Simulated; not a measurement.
Results of dielectric-dependent PBEsol hybrid (PAW) for Mg₃PN (model structure, started from the cubic perovskite type, Pm-3m, No. 221, 5 atoms in the cell).

Numerical settings: plane-wave cutoff 460 eV, 6×6×6 k mesh, Fermi–Dirac smearing 0.01 eV, exact-exchange fraction 0.109 as found, scalar-relativistic PAW data made under PBE.

Cell (relaxed with PBEsol):

```xyz
5
Lattice="4.1522 0.0000 0.0000 0.0000 4.1522 0.0000 0.0000 0.0000 4.1522" Properties=species:S:1:pos:R:3 pbc="T T T"
P      0.0000     0.0000     0.0000
N      2.0761     2.0761     2.0761
Mg     0.0000     2.0761     2.0761
Mg     2.0761     2.0761     0.0000
Mg     2.0761     0.0000     2.0761
```

Q: What does this level give for the band gap?

A: 
- band gap = 2.31 eV (on the SCF k mesh) (direct)

Note: the relaxation could raise the start's symmetry but not lower it, so the cell can be a saddle point; cell and atoms aren't relaxed at this level (pressure -0.8 GPa).

The computed numbers hold no vibrational or temperature effects.

The result took around 3 core-minutes (rough).

A model structure was made by putting elements into a prototype or built by hand; it is no filed structure, need not be a known phase, and can be a saddle point held by its symmetry.

The program is a first-principles code.
